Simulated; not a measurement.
metastable alpha cristobalite: the defect In on the Si site

These are PBE, PAW (plane waves to 420 eV) values and carry that method's errors. The supercell holds 96 host sites (2×2×2 repeats of a cell of 12 atoms), with a 2×2×2 shifted k-point sampling for the final energies. Site at the start: the Si site. Finite-size correction: monopole term and site-potential alignment. Dielectric constants: PBE linear response of the host. Host gap at this level: 5.51 eV. Finite-size and sampling errors can reach tenths of an eV here. PBE underestimates the host's gap, which shifts levels and can delocalise carriers. Spin–orbit coupling is left out, which matters little for holes in the O 2p states of this host. Each state is the lowest found from its start.

Formation energies E_f are given with the Fermi level at the valence-band maximum. Chemical conditions: O-rich (Δμ(Si) = -8.35 eV, Δμ(In) = -3.89 eV, bounded by bixbyite In2O3; only phases computed here count, gases as isolated molecules at 0 K). Reference phases: In: tetragonal indium, Si: silicon.

Charges with a result: +1, 0, −1. Others weren't obtained, and one of them could lie lower, also by skipping a charge.

```csv
charge,moment (μB),largest move off a lattice site (Å),image correction with alignment (eV),"E_f, O-rich (eV)"
+1†,not spin-polarised,0.57,0.31,–
0†,1.0,0.57,0.00,2.68
−1,not spin-polarised,0.56,0.27,3.33
```

† Not settled in this cell, so no level is given: charge +1: a level filled in part, carriers not clearly localised, level within 0.1 eV of a band edge or past it; charge 0: a level filled in part.

Flagged in the runs: a doubtful potential alignment, a host whose relaxation on this sampling wasn't shown to rest, a strain field that reaches the edge of the cell.

All states together cost roughly 3 core-hours.
